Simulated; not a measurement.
Levels about the gap of amorphous Ge-Sb-Te (Ge$_{14}$Sb$_{14}$Te$_{35}$) (63 atoms in a cell of 2112 Å³, 5.65 g/cm³; zone centre alone, so wide bands show as single levels with stretches between that a denser mesh fills), at the geometry that PBE relaxed, where it gives 0.5 GPa on a denser mesh. The participation number counts the atoms over which a state spreads; weights are charges in smoothed Voronoi cells. The levels come from a single point, so bond lengths are those of that geometry. Method of the levels: PBE, scalar-relativistic without spin-orbit coupling, PAW (unnamed code default set, large-core Te). Sampling: the zone centre alone; Fermi-Dirac width 0.05 eV; no spin polarisation. The spacing between the highest filled and the lowest empty level is a value of this cell at the zone centre alone.

A CHGNet melt-quench gave the starting glass, which DFT then relaxed. The hot cell started wider than the set density and was brought back towards it in steps. It is the lowest in DFT energy of 4 quenches. It is a model cell: composition and starting density were chosen by hand, and all elements were melted together. No dispersion term was used. Its density started from a set value of 5.65 and ended at 5.65 g/cm³. Cooling (nominally 12 K/ps over its main leg) ran many orders faster than in experiment, which tends to leave more defects and strain. A cell of this size samples the disorder only roughly. The volume was held where the preparation left it and the shape relaxed, at a PBE pressure of 0.5 GPa. Stress components on the final sampling reach 0.5 GPa. On a 2×2×2 Γ-centred mesh force components of up to 0.19 eV/Å stay, since the relaxation ran on one k-point at (1/4, 1/4, 1/4).

```csv
"E - E(highest filled), eV",filling,participation number,largest on,weight Te,weight Sb,weight Ge
-0.50,filled,35.1,"Te, 4 neighbours",0.73,0.16,0.11
-0.45,filled,31.1,"Te, 2 neighbours",0.75,0.10,0.15
-0.36,filled,39.3,"Te, 3 neighbours",0.74,0.13,0.13
-0.22,filled,28.3,"Te, 2 neighbours",0.75,0.11,0.14
-0.20,filled,30.6,"Te, 2 neighbours",0.74,0.17,0.09
-0.16,filled,29.8,"Sb, 5 neighbours",0.65,0.24,0.11
0.00,filled,27.6,"Te, 2 neighbours",0.71,0.15,0.14
0.46,empty,29.4,"Sb, 5 neighbours",0.53,0.30,0.18
0.53,empty,43.3,"Sb, 4 neighbours",0.52,0.27,0.21
0.59,empty,36.8,"Sb, 5 neighbours",0.46,0.38,0.16
0.62,empty,47.5,"Sb, 5 neighbours",0.50,0.32,0.18
0.71,empty,41.6,"Sb, 5 neighbours",0.54,0.28,0.19
0.76,empty,39.4,"Sb, 5 neighbours",0.50,0.28,0.22
0.79,empty,37.7,"Sb, 4 neighbours",0.49,0.31,0.19
```

Most localised among these is the filled level at +0.00 eV, on a Te atom, which has 2 neighbours (Ge 2.62 Å, Ge 2.87 Å).
